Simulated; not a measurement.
**A constructed model of the (111) surface of fcc Cu, a pseudomorphic layer of Ir in the host's stacking (bottom of the slab: a bare face, its two planes held)**

Calculation: PBE (plane waves to 420 eV, PAW).

Set-up: 7 atoms, 12.9 Å thick at the start with caps and adatoms (thin: gaps and levels are the slab's own); mesh 17x17x1; 0.1 eV smearing; dipole correction on; 2 atoms held, the rest relaxed; start symmetry kept, larger cells not searched; no spin, no spin-orbit, no U. In PBE it is, or lies within 0.01 eV a 1x1 cell of, the lowest of the 2 structures of its composition computed so far; subsurface sites and larger cells were not tried.

```yaml
work_function_of_the_top_face: 5.70 eV
energy_released_by_relaxation: 0.10 eV
cost: roughly 2.0 core-minutes
```
